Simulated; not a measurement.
Consider AlSb in the zinc blende structure (space group F-43m, No. 216; a = 6.2255 Å). Axes: x, y, z lie along the cube axes.

All numbers come from PBE, PAW, 420 eV (no spin-orbit coupling).

Now apply this change: the cell is compressed by 1.06 % along y with no lateral relaxation; the atoms relax in the strained cell.

Problem. Predict the stress tensor and what it implies for the stiffness.

Solution. Stress of the strained cell less that of the base (GPa, compression positive):
```
   0.39    0.00    0.00
   0.00    0.82    0.00
   0.00    0.00    0.39
```

Then −Δσ_ii/ε with ε = -0.0106 gives relaxed-ion elastic constants: C22 ≈ 77 GPa, C12 ≈ 37 GPa and C23 ≈ 37 GPa.

Whether these cells are dynamically stable was not tested.
